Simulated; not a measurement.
**Cs2AgBiBr6: response to strain**

Consider Cs2AgBiBr6 (space group Fm-3m, No. 225; a = 11.187 Å). Axes: x, y, z lie along the cube axes.

Strains are applied to the cell and any free atomic positions relax; under biaxial strain the out-of-plane vector relaxes too.

Computed with PBEsol (PAW, no SOC).

| biaxial strain, plane normal [001], relaxed out of plane (%) | out-of-plane strain (%) |
|---|---|
| 0 | 0.00 |
| 0.75 | -0.55 |
| 1.5 | ? |
| 2.25 | -1.58 |
| 3 | -2.04 |

Task: Fit ε⊥ = −νε + γε² (strains in %) to the rows shown and predict the withheld row.

Result: Least squares on the printed values gives ν = 0.76 (the biaxial Poisson response) and γ = 0.026 (largest residual 0.00 %); this predicts -1.08 %, and the run gives -1.08 %, in agreement.

Whether these cells are dynamically stable was not tested.
